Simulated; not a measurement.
Amorphous silicon carbide (Si₂₄C₄₀), 64 atoms at 2.85 g/cm³, one PBE-relaxed geometry, zone centre. Methods: PBE, not spin-polarised, scalar-relativistic without spin-orbit coupling; r2SCAN, spin-polarised, scalar-relativistic without spin-orbit coupling. Plane waves to 420 eV (r2SCAN 500 eV). The spacing between the highest filled and lowest empty level changes with the k-mesh, so it is a value of this cell and mesh.

A CHGNet melt-quench gave the starting glass, which DFT then relaxed. The hot cell started wider than the set density and was brought back towards it in steps. It is the lowest in DFT energy of 2 quenches. It is a model cell: composition and starting density were chosen by hand, and all elements were melted together. No dispersion term was used. A short ab initio anneal came between quench and relaxation. Its density started from a set value of 3.04 and ended at 2.85 g/cm³. The quench (nominally 860 K/ps over its main leg) was far faster than any real one, so the model tends to hold more defects than a real film. Values belong to this one cell and scatter from quench to quench. Volume and shape were free in the relaxation. On a 2×2×2 Γ-centred mesh force components of up to 0.21 eV/Å stay, since the relaxation ran on one k-point at (1/4, 1/4, 1/4).

The relaxation ran on one k-point at (1/4, 1/4, 1/4). At PBE the gap is 0.16 eV on a 2×2×2 Γ-centred mesh, and the spacing at the zone centre alone 0.31 eV.

Question: What zone-centre spacing does r2SCAN give, roughly?

Answer: 0.56 eV (+0.26 eV against PBE); its state has unpaired spins that cancel over the cell. The PBE run allowed no spin polarisation, so the difference is not due to the functional alone.

The highest filled and the lowest empty state spread over these numbers of atoms (participation numbers): PBE: 21.4 and 17.0; r2SCAN: 20.5 and 17.5.
